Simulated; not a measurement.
LaAlO₃ under load (five-atom cubic perovskite cell strained to space group R-3m, without the octahedral tilts of the room-temperature phase), PBEsol with spin-orbit coupling, rigid bands. Condition of this run: uniaxial stress along [111] of -1 GPa (compression positive) (the target of the relaxation). Band gap 3.43 eV, N_c = 2.11e19 cm⁻³ and N_v = 4.01e20 cm⁻³ at 300 K, conductivity masses of 0.568 mₑ (electrons) and 1.57 mₑ (holes). Take k_BT = 0.02585 eV.

**Question.** What thermal injection velocity √(2k_BT/πm) limits a ballistic channel?

**Answer.** 7.14e6 cm/s for electrons and 4.29e6 cm/s for holes, a ratio of √(m_h/m_e) = 1.66, for dilute carriers.

**Question.** A film of it is 2 nm thick. Estimate the confinement energies in an infinite well.

**Answer.** ħ²π²/(2m t²) = 0.376 eV·nm²/(m/mₑ × t²) gives 166 meV for electrons and 59.9 meV for holes, so the gap would widen to about 3.66 eV. Finite barriers and nonparabolic bands lower this, and with several valleys or bands the heaviest mass along the normal sets the lowest level, not this average.

**Question.** Find the intrinsic carrier density and the intrinsic Fermi level.

**Answer.** n_i = √(N_c N_v) exp(−E_g/2k_BT) = 9.20e19 × exp(−66.34) = 1.4e-9 cm⁻³. The level lies (k_BT/2) ln(N_v/N_c) = 38 meV from mid-gap (positive towards the conduction band). Each 0.1 eV added to the gap lowers n_i by a factor of 6.9.

Rigid bands with the computed gap, which PBEsol underestimates, so the real intrinsic density is far lower; masses take one relaxation time for all states.
